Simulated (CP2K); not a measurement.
**A short convergence ladder for I (Cmce, 4 atoms in the cell)**

```yaml
crystal:
  lattice:
    - [4.36613, 0.00000, 0.00000]
    - [-1.72284, 4.01185, 0.00000]
    - [0.00000, 0.00000, 9.81937]
  atoms:
    - { symbol: I, position: [0.84600, 0.84600, 0.88300] }
    - { symbol: I, position: [0.65400, 0.65400, 0.38300] }
    - { symbol: I, position: [0.34600, 0.34600, 0.61700] }
    - { symbol: I, position: [0.15400, 0.15400, 0.11700] }
```

Base method: PBE, GPW, DZVP-MOLOPT-SR-GTH basis, GTH-PBE potentials (GTH_POTENTIALS) (CP2K).

Base settings: CUTOFF = 400 Ry; REL_CUTOFF = 40 Ry; SMEAR/METHOD = FERMI_DIRAC; ELECTRONIC_TEMPERATURE = 232.09 K; KPOINTS/SCHEME = MONKHORST-PACK 3 3 1; XC_FUNCTIONAL = PBE; I/BASIS_SET = DZVP-MOLOPT-SR-GTH; I/POTENTIAL = GTH-PBE-q7; METHOD = GPW; EPS_DEFAULT = 1e-10.

**The size of a vacancy's supercell**

On I (Cmce, 8 atoms in the cell), and larger cells.

In this ladder: GAMMA_CENTERED = T.

Steps: 2 x 1 x 1 supercell, one I atom taken out, nothing relaxed; 2 x 2 x 1 supercell, one I atom taken out, nothing relaxed; 2 x 2 x 2 supercell, likewise. The k-meshes are 2 3 1, 2 2 1 and 2 2 1, so sampling and size change together: with a single point along c, the first two cells are sampled more coarsely in that direction than the last. All runs are without spin polarization, though taking out one I atom breaks an I₂ molecule and leaves an odd number of electrons; a spin-polarized state may lie lower.

Only quantities that move along the ladder and can be compared are tabulated.

| atoms | unrelaxed vacancy energy (eV) |
|---|---|
| 8 | 0.868 |
| 16 | 0.910 |
| 32 | 0.753 |

Smallest size that holds the unrelaxed vacancy energy within 0.1 eV: not settled: the last two steps still differ by 0.16 eV, over half the tolerance, so the ladder does not show it. Part of that step may come from the k-mesh rather than from the vacancy's images.

On the base run: the starting cell has typed, rounded lattice constants, without a prior relaxation at this level. Its lattice was rescaled by up to half a per cent. Values carry the incompleteness of an atom-centred basis.

Left out of this page: 1 run of the series stopped by limits of time or memory.
